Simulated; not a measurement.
```xyz
20
Lattice="2.5595 0.0000 0.0000 -1.2797 2.2166 0.0000 0.0000 0.0000 21.0051" Properties=species:S:1:pos:R:3 pbc="T T T"
B      0.0000     0.0000    -0.0032
N      0.0000     0.0000     1.5796
B      0.0000     2.9555     2.1050
N      0.0000     2.9555     3.6745
B      0.0000     1.4777     4.1975
N      0.0000     1.4777     5.7680
B      0.0000     0.0000     6.2906
N      0.0000     0.0000     7.8609
B      0.0000     2.9555     8.3879
N      0.0000     2.9555     9.9703
B      0.0000     0.0000    10.5005
N      0.0000     0.0000    12.0816
B      0.0000     2.9555    12.6120
N      0.0000     2.9555    14.1934
B      0.0000     0.0000    14.7192
N      0.0000     0.0000    16.2885
B      0.0000     1.4777    16.8116
N      0.0000     1.4777    18.3821
B      0.0000     2.9555    18.9047
N      0.0000     2.9555    20.4749
```

Calculation: PBE (plane waves to 420 eV, PAW). Scalar-relativistic, without spin–orbit coupling; PBE gaps are too small against experiment. Its k-point mesh 9×9×2, Fermi–Dirac width 0.01 eV.

### Question
Which polytype is this, and how does it compare with the cubic form?

### Answer
BN 10H (hccchhhccc), stacking ACBACACABC, hexagonality 40 %, space group P3m1 (a stacking that need not occur in nature); +6.3 meV/atom against 3C, layer spacing over a = 0.8207 (ideal 0.8165).
